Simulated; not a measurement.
The parent structure is NaOH (space group Cmcm, No. 63; a cell from a computed database, its experimental status unchecked; layered, stacked along the Cartesian y axis).

```
CELL_PARAMETERS angstrom
      1.70214    -5.44319     0.00000
      1.70214     5.44319     0.00000
      0.00000     0.00000     3.37056
ATOMIC_POSITIONS crystal
  Na 0.34057 0.65943 0.75000
  Na 0.65943 0.34057 0.25000
  H  0.03974 0.96026 0.75000
  H  0.96026 0.03974 0.25000
  O  0.87078 0.12922 0.25000
  O  0.12922 0.87078 0.75000
```

Cartesian axes are those of the cell as printed.

Level of theory: PBEsol/PAW, no spin-orbit coupling.

One thing is altered: a pure shear with ε_xz = ε_zx = 0.0124, atoms relaxed at fixed cell.

Q: Predict the new stress.

A: The stress (xx, yy, zz, yz, xz, xy; compression positive) comes out as (0.08, 0.01, 0.07, 0.00, -0.70, 0.00) GPa.

Q: How does this affect the energy relative to the base?

A: The energy goes up by 0.6 meV/atom.

The cells carry an imposed strain or load. Whether these cells are dynamically stable was not tested. No dispersion term is included in the PBEsol runs.
